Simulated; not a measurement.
Rutile CoF2: collinear magnetic orders (afm, fm, nm) were started and relaxed (plane waves, PAW, no spin–orbit coupling) with LDA; PBEsol.

Q: Which order lies lowest at each level, and by how much?

A: Energies above the lowest order that was run (meV/atom):

```json
[
 {"level": "LDA", "afm": "0.0", "fm": "6.1", "nm": "144.8", "lowest": "afm"},
 {"level": "PBEsol", "afm": "0.0", "fm": "2.5", "nm": "244.9", "lowest": "afm"}
]
```

A dash marks an order that was not run or did not survive the relaxation; orders outside this list were not searched, and differences under about 1 meV/atom are too close to call. Under LDA, afm and fm relaxed to clearly different cells (a = 4.77 and c = 2.80 Å against 4.60 and 3.05 Å), both without a gap on the mesh, so their difference includes this change of structure and is no measure of the exchange coupling alone.

The program is a code for electronic structure.
